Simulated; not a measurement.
# Effect of biaxial strain −1.50 %, plane normal [001], relaxed out of plane on K

Consider K in the bcc (W type) structure (space group Im-3m, No. 229; a = 5.2881 Å; relaxed with 0.1 eV smearing). Axes: x, y, z lie along the cube axes.

Now apply this change: compressive biaxial strain of 1.50 % in the plane normal to [001], as in epitaxy on a mismatched substrate; the out-of-plane cell vector and the atoms relax.

Calculations: unnamed code, PBE, PAW, cutoff 420 eV, no SOC. Γ-centred 18×18×18 mesh, Fermi–Dirac width 0.1 eV.

```tsv
quantity	base	changed	shift
volume per atom	73.94 Å³	73.71 Å³	-0.23 Å³
space group	Im-3m (No. 229)	I4/mmm (No. 139)	–
energy relative to the base (free energy F)	0 meV/atom	+0.1 meV/atom	+0.1 meV/atom
pressure (mean of the normal stresses, compression positive)	0.0 GPa	0.0 GPa	0.0 GPa
band gap	zero	zero	–
out-of-plane strain	–	+2.75 %	–
ratio −ε⊥/ε∥	–	1.83	–
mean in-plane stress (compression positive)	–	0.0 GPa	–
```

No phonon test of stability was made.
